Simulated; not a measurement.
## Step by step: formation energy of the neutral C_N in TiN (rock salt, Fm-3m)

This concerns the formation energy of the neutral C_N in TiN (rock salt, Fm-3m). Reaction: C (graphite) + 32 TiN (rock salt) → cell A + 1/2 N2 (gas).

A: a supercell of 64 sites of TiN (rock salt, Fm-3m) with C on a N site (6 Ti at 2.08 Å); partly filled levels (a metallic host or states in the gap) with PBE; an odd number of electrons; spin state with PBE: no moments.

Method: PAW, neutral cells at 0 K with nuclei at rest, on structures from PBE+D3(BJ). The program runs with its default PAW set. Other levels take these structures. The lattices are those relaxed with PBE+D3(BJ), so at other levels the solids can be strained, which adds to the spread. Larger cells are relaxed from a start prepared with the learned potential CHGNet, on a coarser mesh till forces fall under 0.03 eV/Å, which some starts already meet. Mesh and cell size may move defect energies by 0.1 eV or more. The value holds for the reservoirs listed; other chemical potentials shift it. Cell A has symmetry Pm-3m and got no random move, so less symmetric positions, which may lie lower, weren't tried.

Total energies of the cells in eV, at zero smearing width. They compare only within one column; the weights balance every element.

```csv
cell,atoms,weight,PBE+D3(BJ),RPBE
A: TiN:C_N,64,+1,-92282.47874,-92434.12349
C (graphite),4,−1/4,-1004.33912,-1008.87576
TiN (rock salt),64,−1,-92417.15298,-92568.98797
N2 (gas),2,+1/2,-768.03814,-771.50821
```

PBE+D3(BJ): (-92282.47874) − 1/4 × (-1004.33912) − (-92417.15298) + 1/2 × (-768.03814) = 1.740 eV.

RPBE: (-92434.12349) − 1/4 × (-1008.87576) − (-92568.98797) + 1/2 × (-771.50821) = 1.329 eV.
